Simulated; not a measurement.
hypothetical CsCl type NbAs with two functionals, pressure 1.5 GPa

Start from NbAs in the CsCl type structure (space group Pm-3m, No. 221; a = 3.218 Å; a hypothetical phase, not in the database extracts checked).

(Cell as relaxed with PBE.)

Levels (PAW): PBE (420 eV, no SOC); PBEsol (420 eV, no SOC).

Each level relaxes its own structure.

```
base                      PBE    PBEsol
-------------------  --------  --------
volume per atom      16.66 Å³  16.08 Å³
lattice parameter a   3.218 Å   3.180 Å
band gap                 zero      zero
```

One thing is altered: cell and atoms relaxed at a pressure of 1.5 GPa.

| quantity | PBE | PBEsol |
|---|---|---|
| shortest interatomic distance | 2.779 Å | ? |
| band gap | zero | ? |

Q: Given the PBE results, estimate those of PBEsol.

A: 
- shortest interatomic distance, PBEsol: 2.747 Å
- band gap, PBEsol: zero

PBE's shortest interatomic distance lies 0.032 Å above PBEsol's (1.2 %); the two agree on the band gap. Neither level is exact; PBEsol is the comparison here, not a measurement.

Load acts through the strain it causes; cell and atoms are relaxed under it. No phonon test of stability was made. All final runs are without spin polarisation.
